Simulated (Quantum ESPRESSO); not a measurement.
**Quantum ESPRESSO run on TaRe (Cmmm, 2 atoms in the cell): self-consistent single point**

Method: LDA (PW92), PseudoDojo standard norm-conserving (LDA) pseudopotentials (plane waves; Quantum ESPRESSO 7.5).

This input was run:

```fortran
&control
 calculation = 'scf',
 prefix = 'pwscf',
 outdir = './out',
 pseudo_dir = './',
 verbosity = 'high',
 tprnfor = .true.,
 tstress = .true.,
/
&system
 ibrav = 9,
 celldm(1) = 6.0332719063,
 celldm(2) = 1.434106876063,
 celldm(3) = 1.391966598490,
 nat = 2,
 ntyp = 2,
 ecutwfc = 75,
 occupations = 'smearing',
 smearing = 'gauss',
 degauss = 0.0073499,
/
&electrons
 conv_thr = 1.0d-10,
 mixing_beta = 0.7,
/
ATOMIC_SPECIES
Ta   180.9479  Ta.upf
Re   186.2070  Re.upf
ATOMIC_POSITIONS crystal
Ta   -0.5000000000    0.5000000000   -0.5000000000
Re    0.0000000000    0.0000000000    0.0000000000
K_POINTS automatic
8 8 5  0 0 0
```

The program printed (abridged):

```
     G-vector sticks info
     --------------------
     sticks:   dense  smooth     PW     G-vecs:    dense   smooth      PW
     Sum         623     623    197                19277    19277    3269

     bravais-lattice index     =            9
     lattice parameter (alat)  =       6.0333  a.u.
     unit-cell volume          =     219.1992 (a.u.)^3
     number of atoms/cell      =            2
     number of atomic types    =            2
     number of electrons       =        28.00
     number of Kohn-Sham states=           18
     kinetic-energy cutoff     =      75.0000  Ry
     charge density cutoff     =     300.0000  Ry
     scf convergence threshold =      1.0E-10
     mixing beta               =       0.7000
     number of iterations used =            8  plain     mixing
     Exchange-correlation= SLA  PW   NOGX NOGC
                           (   1   4   0   0   0   0   0)

     crystal axes: (cart. coord. in units of alat)
               a(1) = (   0.500000   0.717053   0.000000 )
               a(2) = (  -0.500000   0.717053   0.000000 )
               a(3) = (   0.000000   0.000000   1.391967 )

     reciprocal axes: (cart. coord. in units 2 pi/alat)
               b(1) = (  1.000000  0.697298 -0.000000 )
               b(2) = ( -1.000000  0.697298  0.000000 )
               b(3) = (  0.000000 -0.000000  0.718408 )

     ./Ta.upf
     Pseudo is Norm-conserving + core correction, Zval = 13.0
     Using radial grid of 1432 points,  8 beta functions with:

     ./Re.upf
     Pseudo is Norm-conserving + core correction, Zval = 15.0
     Using radial grid of 1346 points,  8 beta functions with:

     atomic species   valence    mass     pseudopotential
     Ta               13.00   180.94790     Ta( 1.00)
     Re               15.00   186.20700     Re( 1.00)

      8 Sym. Ops., with inversion, found

     point group D_2h (mmm)
     there are  8 classes
   Cartesian axes

     site n.     atom                  positions (alat units)
         1        Ta     tau(   1) = (  -0.5000000   0.0000000  -0.6959833  )
         2        Re     tau(   2) = (   0.0000000   0.0000000   0.0000000  )

   Crystallographic axes

     site n.     atom                  positions (cryst. coord.)
         1        Ta     tau(   1) = ( -0.5000000  0.5000000 -0.5000000  )
         2        Re     tau(   2) = (  0.0000000  0.0000000  0.0000000  )

     number of k points=    63  Gaussian smearing, width (Ry)=  0.0073
                       cart. coord. in units 2pi/alat
        k(    1) = (   0.0000000   0.0000000   0.0000000), wk =   0.0062500
        k(    2) = (   0.0000000   0.0000000   0.1436816), wk =   0.0125000
        k(    3) = (   0.0000000   0.0000000   0.2873632), wk =   0.0125000
   [... 60 lines left out ...]

     Dense  grid:    19277 G-vectors     FFT dimensions: (  30,  30,  48)

     Initial potential from superposition of free atoms

     starting charge      27.9990, renormalised to      28.0000

     Self-consistent Calculation

     iteration #  1     ecut=    75.00 Ry     beta= 0.70
     Davidson diagonalization with overlap

---- Real-time Memory Report at c_bands before calling an iterative solver
            93 MiB given to the printing process from OS
            61 MiB allocation reported by mallinfo(arena+hblkhd)
------------------
     ethr =  1.00E-02,  avg # of iterations =  2.2

     Threshold (ethr) on eigenvalues was too large:
     Diagonalizing with lowered threshold

     Davidson diagonalization with overlap

---- Real-time Memory Report at c_bands before calling an iterative solver
            99 MiB given to the printing process from OS
            63 MiB allocation reported by mallinfo(arena+hblkhd)
------------------
     ethr =  3.08E-04,  avg # of iterations =  2.7

     total energy              =    -304.06684902 Ry
     estimated scf accuracy    <       0.09908454 Ry

     iteration #  2     ecut=    75.00 Ry     beta= 0.70
     Davidson diagonalization with overlap

---- Real-time Memory Report at c_bands before calling an iterative solver
            99 MiB given to the printing process from OS
            67 MiB allocation reported by mallinfo(arena+hblkhd)
------------------
     ethr =  3.54E-04,  avg # of iterations =  4.2

     total energy              =    -303.96607097 Ry
     estimated scf accuracy    <       0.90593639 Ry

     iteration #  3     ecut=    75.00 Ry     beta= 0.70
     Davidson diagonalization with overlap

---- Real-time Memory Report at c_bands before calling an iterative solver
            99 MiB given to the printing process from OS
            67 MiB allocation reported by mallinfo(arena+hblkhd)
------------------
     ethr =  3.54E-04,  avg # of iterations =  3.4

     total energy              =    -304.10100230 Ry
     estimated scf accuracy    <       0.05073146 Ry

   [... 5 blocks of this kind left out ...]

     iteration #  9     ecut=    75.00 Ry     beta= 0.70
     Davidson diagonalization with overlap

---- Real-time Memory Report at c_bands before calling an iterative solver
            99 MiB given to the printing process from OS
            71 MiB allocation reported by mallinfo(arena+hblkhd)
------------------
     ethr =  1.32E-10,  avg # of iterations =  1.9

     total energy              =    -304.10489077 Ry
     estimated scf accuracy    <          7.8E-10 Ry

     iteration # 10     ecut=    75.00 Ry     beta= 0.70
     Davidson diagonalization with overlap

---- Real-time Memory Report at c_bands before calling an iterative solver
           100 MiB given to the printing process from OS
            71 MiB allocation reported by mallinfo(arena+hblkhd)
------------------
     ethr =  2.77E-12,  avg # of iterations =  4.0

     End of self-consistent calculation

          k = 0.0000 0.0000 0.0000 (  2425 PWs)   bands (ev):

   -59.0172 -46.2985 -20.8036 -20.6133 -20.4453 -12.8858 -12.3534 -12.1494
    11.9870  15.3681  17.7670  19.8056  20.0937  20.8368  22.4682  22.4721
    22.4995  24.7068

     occupation numbers
     1.0000   1.0000   1.0000   1.0000   1.0000   1.0000   1.0000   1.0000
     1.0000   1.0000   1.0000   1.0000   1.0000   1.0000   0.0000   0.0000
     0.0000   0.0000

          k = 0.0000 0.0000 0.1437 (  2411 PWs)   bands (ev):

   -59.0171 -46.2988 -20.7917 -20.6124 -20.4452 -12.9169 -12.3576 -12.1493
    12.4646  15.4174  17.8983  20.1109  20.2357  20.5944  21.0425  22.4220
    22.4788  24.5044

     occupation numbers
     1.0000   1.0000   1.0000   1.0000   1.0000   1.0000   1.0000   1.0000
     1.0000   1.0000   1.0000   1.0000   1.0000   1.0000   0.9996   0.0000
     0.0000   0.0000

   [... 61 blocks of this kind left out ...]

     the Fermi energy is    21.2813 ev

!    total energy              =    -304.10489077 Ry
     estimated scf accuracy    <          7.5E-12 Ry
     smearing contrib. (-TS)   =      -0.00021667 Ry
     internal energy E=F+TS    =    -304.10467410 Ry

     The total energy is F=E-TS. E is the sum of the following terms:
     one-electron contribution =     -37.98920038 Ry
     hartree contribution      =      34.76990744 Ry
     xc contribution           =     -63.79595188 Ry
     ewald contribution        =    -237.08942928 Ry

     convergence has been achieved in  10 iterations

     Forces acting on atoms (cartesian axes, Ry/au):

     atom    1 type  1   force =     0.00000000    0.00000000    0.00000000
     atom    2 type  2   force =     0.00000000    0.00000000    0.00000000

     Total force =     0.000000     Total SCF correction =     0.000000

          total   stress  (Ry/bohr**3)                   (kbar)     P=     -124.29
  -0.00092902  -0.00000000   0.00000000         -136.66       -0.00        0.00
   0.00000000  -0.00075659   0.00000000            0.00     -111.30        0.00
   0.00000000   0.00000000  -0.00084919            0.00        0.00     -124.92

   JOB DONE.
```

The run converged in 10 iterations.

The starting cell comes from a database of computed structures (which also holds hypothetical and non-ambient phases and stackings), without a prior relaxation at this level. Spin polarisation is off. With a pressure of about -12 GPa the cell is away from its equilibrium volume at this level.

Cost on one core of a shared machine: roughly 60 s.
